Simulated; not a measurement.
Rutile IrO₂, treated with PBE (PAW).

A relaxed, unreconstructed slab of the (101) face has 36 atoms, two equal faces of 25.066 Å² each and an energy of -156806.6010 eV. A bulk cell of 12 atoms with the same orientation and in-plane k mesh has -52270.5591 eV. Energies are extrapolated to zero smearing.

Run with plane-wave cutoff 500 eV, 10×8×1 k mesh (along the axes of the cell as run), Fermi–Dirac smearing 0.05 eV, scalar-relativistic PAW data made under PBE.

Worked out: γ = (E_slab − N E_bulk per atom)/2A = [-156806.6010 − 36 × (-52270.5591/12)]/(2 × 25.066) = 0.1013 eV/Å². With 16.022 J/m² per eV/Å² this is 1.62 J/m², or 2.54 eV per surface cell and face.
